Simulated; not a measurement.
## A computed series for Mg2Ge: response to strain

The parent structure is Mg2Ge in the anti-fluorite structure (space group Fm-3m, No. 225; a = 6.421 Å). Axes: x, y, z lie along the cube axes.

Strains are applied to the cell and any free atomic positions relax; under biaxial strain the out-of-plane vector relaxes too.

Level of theory: PBE/PAW, no SOC.

Notes on the quantities. energy relative to the base: free energy F.

| change | energy relative to the base | volume per atom | smallest direct gap |
|---|---|---|---|
| base | 0 meV/atom | 22.06 Å³ | 0.95 eV |
| biaxial strain −2.08 %, plane normal [111], relaxed out of plane | +7.4 meV/atom | 21.35 Å³ | – |
| biaxial strain −1.67 %, plane normal [111], relaxed out of plane | +4.7 meV/atom | 21.49 Å³ | 1.02 eV |
| biaxial strain −1.25 %, plane normal [111], relaxed out of plane | +2.6 meV/atom | 21.63 Å³ | 1.01 eV |
| biaxial strain +0.42 %, plane normal [111], relaxed out of plane | +0.3 meV/atom | 22.21 Å³ | 0.89 eV |
| biaxial strain +0.83 %, plane normal [111], relaxed out of plane | +1.1 meV/atom | 22.35 Å³ | 0.83 eV |
| biaxial strain +1.25 %, plane normal [111], relaxed out of plane | +2.4 meV/atom | 22.50 Å³ | 0.77 eV |
| biaxial strain +1.67 %, plane normal [111], relaxed out of plane | +4.3 meV/atom | 22.65 Å³ | 0.71 eV |
| biaxial strain +2.08 %, plane normal [111], relaxed out of plane | +6.6 meV/atom | 22.79 Å³ | 0.66 eV |
| biaxial strain +2.50 %, plane normal [111], relaxed out of plane | +9.4 meV/atom | 22.94 Å³ | – |

No phonon test of stability was made. All final runs are without spin polarisation.
